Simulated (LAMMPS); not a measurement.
An MD run on a free-standing, deeply supercooled disordered film of Si with 50 % of Si sites Ge, 1800 atoms, at 1740 K. This potential melts Si and Ge far above their measured melting points, so atoms mix slowly here. The Si and Ge profiles differ between the two halves of the film: their composition is not equilibrated over the 100 ps run, and their wiggles show neither layering nor surface segregation.

All values are model results, not measurements: classical MD, pair style tersoff, file SiCGe.tersoff (SiCGe.tersoff-Si(D)-Ge); code LAMMPS.

```tsv
z (Å)	number density (Å⁻³), Si	number density (Å⁻³), Ge
-28.61	0.0000	0.0000
-27.61	0.0000	0.0001
-26.60	0.0013	0.0066
-25.60	0.0097	0.0259
-24.59	0.0256	0.0241
-23.59	0.0234	0.0189
-22.59	0.0216	0.0247
-21.58	0.0198	0.0273
-20.58	0.0178	0.0250
-19.57	0.0191	0.0268
-18.57	0.0152	0.0259
-17.57	0.0206	0.0275
-16.56	0.0168	0.0259
-15.56	0.0209	0.0219
-14.56	0.0204	0.0224
-13.55	0.0231	0.0241
-12.55	0.0276	0.0209
-11.54	0.0246	0.0192
-10.54	0.0270	0.0196
-9.540	0.0291	0.0171
-8.530	0.0243	0.0220
-7.530	0.0232	0.0212
-6.520	0.0248	0.0246
-5.520	0.0244	0.0204
-4.520	0.0207	0.0197
-3.510	0.0221	0.0272
-2.510	0.0227	0.0215
-1.510	0.0287	0.0148
-0.5000	0.0264	0.0209
0.5000	0.0275	0.0225
1.510	0.0218	0.0156
2.510	0.0294	0.0196
3.510	0.0193	0.0286
4.520	0.0242	0.0184
5.520	0.0213	0.0247
6.520	0.0193	0.0287
7.530	0.0202	0.0229
8.530	0.0138	0.0251
9.540	0.0265	0.0274
10.54	0.0209	0.0215
11.54	0.0240	0.0186
12.55	0.0231	0.0278
13.55	0.0196	0.0246
14.56	0.0200	0.0226
15.56	0.0338	0.0190
16.56	0.0214	0.0190
17.57	0.0280	0.0210
18.57	0.0170	0.0222
19.57	0.0289	0.0229
20.58	0.0205	0.0206
21.58	0.0278	0.0248
22.59	0.0221	0.0172
23.59	0.0286	0.0206
24.59	0.0182	0.0238
25.60	0.0073	0.0085
26.60	0.0004	0.0013
27.61	0.0000	0.0000
```

Main features:
- number density in the middle: 0.0455 Å⁻³
